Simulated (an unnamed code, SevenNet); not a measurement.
ZnSnP₂ (I-42d, No. 122, 8 atoms in the cell; start mp-4175): equilibrium lattice constant a by level of theory

No measured value is used here.

```csv
level (code),value (Å)
SevenNet-l3i5,5.704
LDA (unnamed code),5.570
PBE (unnamed code),5.703
PBE-D3(BJ) (unnamed code),5.630
r²SCAN (unnamed code),5.651
```

SevenNet-l3i5, PBE, PBE-D3(BJ): the relaxation could not lower the start's symmetry, so the cell can be a saddle point above a distorted one. Cutoffs differ between the levels. The unnamed code's density-functional and Hartree–Fock values are scalar-relativistic unless marked +SOC, with PAW data made under PBE.

Machine-learned potentials (SevenNet-l3i5) are trained on DFT data: a solid inside that data is no test of them.

A start named mp-… is a Materials Project structure, which need not be a measured phase.

The unnamed code is an electronic-structure program.
